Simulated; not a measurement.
Take Ga$_{2}$O$_{3}$ (space group C2/m, No. 12; a = 12.256 Å, b = 3.039 Å, c = 5.808 Å, α = γ = 90.00°, β = 103.81°) as the base.

Computed with r2SCAN, no spin-orbit coupling.

One change was made to it. Results:

The smallest direct gap grows by 0.86 eV (3.05 eV → 3.91 eV); the volume per atom shrinks by 1.37 Å³, from 10.50 Å³ to 9.13 Å³.

Question: What was done to the base?
(A) pressure 22.5 GPa
(B) pressure 2.1 GPa
(C) pressure 9 GPa
(D) pressure −2 GPa

Answer: A, pressure 22.5 GPa. For comparison, the smallest direct gap in the other runs: pressure 2.1 GPa gives 3.15 eV; pressure −2 GPa gives 2.96 eV; pressure 9 GPa gives 3.43 eV.

Cell and atoms are relaxed under the load. At 22.5 GPa the β structure did not just compress: it went over to a different, denser arrangement that is still C2/m, with a much shorter a axis and a longer c axis. The changes in gap and volume therefore include this structural change. Stability against distortions was not tested. Other high-pressure phases were not computed.
